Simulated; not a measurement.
Results of LDA (plane waves, PAW) for SmPt₂ (Fd-3m, No. 227).

Settings: plane-wave cutoff 500 eV, 12×12×12 k mesh, Fermi–Dirac smearing 0.1 eV, spin-polarised start, scalar-relativistic PAW data made under PBE.

Cell (relaxed at this level):

```yaml
crystal:
  lattice:
    - [0.00000, 3.79982, 3.79982]
    - [3.79982, 0.00000, 3.79982]
    - [3.79982, 3.79982, 0.00000]
  atoms:
    - { symbol: Sm, position: [0.75000, 0.75000, 0.75000] }
    - { symbol: Sm, position: [0.50000, 0.50000, 0.50000] }
    - { symbol: Pt, position: [0.12500, 0.62500, 0.12500] }
    - { symbol: Pt, position: [0.12500, 0.12500, 0.12500] }
    - { symbol: Pt, position: [0.62500, 0.12500, 0.12500] }
    - { symbol: Pt, position: [0.12500, 0.12500, 0.62500] }
```

Problem. Predict the magnetic moment (largest site, within a sphere).

Solution. 
magnetic moment (largest site, within a sphere): 5.57 μB

The run finds no gap.

Note: the magnetic order was assumed, not searched for or taken from measurement; the 4f shell is treated without U or exact exchange, so its levels and filling can be wrong.

Moments are spin moments.

Spin–orbit coupling is not included.

Static lattice: no zero-point or thermal effects.
